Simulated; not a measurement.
Cost and result by functional for the adsorption energy of NH3 on the 1x1 (0001) surface of hexagonal WC (cut with top plane W), one in a 2x2 cell, started at the site 'bridge W-W (span 2.9 Å)', in the program (plane waves, PAW). Single points on the PBE structure, on one kind of machine; costs are rough ratios of the slab run's core time (references not counted) to the cheapest single point. r2SCAN's cost holds its higher cutoff (500 against 420 eV). The yardstick is r2SCAN, the highest level run here, not a measurement.

Model: 32-atom slab, 8.4 Å thick at the start under the adsorbate (thin: gaps and levels are the slab's own), 6x6x1 mesh, Fermi-Dirac 0.1 eV, dipole correction, 12 atoms held, the rest relaxed; start symmetry kept, larger cells not searched; no spin, no spin-orbit, no U, no dispersion correction. At the end it has left the bridge and sits on top of a single W atom (N–W 2.30 Å), so all the energies below are for the atop site. In PBE it is, or lies within 0.03 eV of, the lowest of the starts that converged. These notes are the PBE run's. Adsorption energies are against NH3(g). A negative adsorption energy means that the adsorbate is more stable on the surface than in its reference.

```csv
functional,relative cost,adsorption energy (eV),less r2SCAN (eV)
RPBE,1,-0.64,0.38
r2SCAN,2,-1.02,0.00
PBE (the relaxed run's value),–,-0.92,0.10
```

Of the other levels, PBE lies closest to r2SCAN (0.10 eV) and RPBE furthest (0.38 eV). Differences are of unrounded values. Closeness to the yardstick is no proof of accuracy.

The program is a code for electronic structure.
